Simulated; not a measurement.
Input:

```yaml
crystal:
  lattice:
    - [0.00000, 3.08862, 3.05650]
    - [3.08862, 0.00000, 3.05650]
    - [3.08862, 3.08862, 0.00000]
  atoms:
    - { symbol: Sb, position: [0.75000, 0.75000, 0.75000] }
    - { symbol: Al, position: [0.00000, 0.00000, 0.00000] }
```

No spin polarisation.

Calculations: plane-wave PAW DFT at the r2SCAN level (unnamed code 500 eV), no SOC. Settings: 13×13×13 k-points, 0.05 eV Fermi–Dirac smearing.

Predict the pressure (mean of the normal stresses, compression positive).

0.60 GPa.

What band gap does the calculation give?

1.41 eV.

Estimate the gap character.

Indirect, Γ → Γ–M (85 % along).

With Sb present, leaving out spin-orbit coupling can change the band edges. The cells carry an imposed strain or load. No phonon test of stability was made. The cell was made from AlSb in the zinc blende structure (space group F-43m, No. 216) by this change: uniaxial strain ε_zz = −1.04 %.
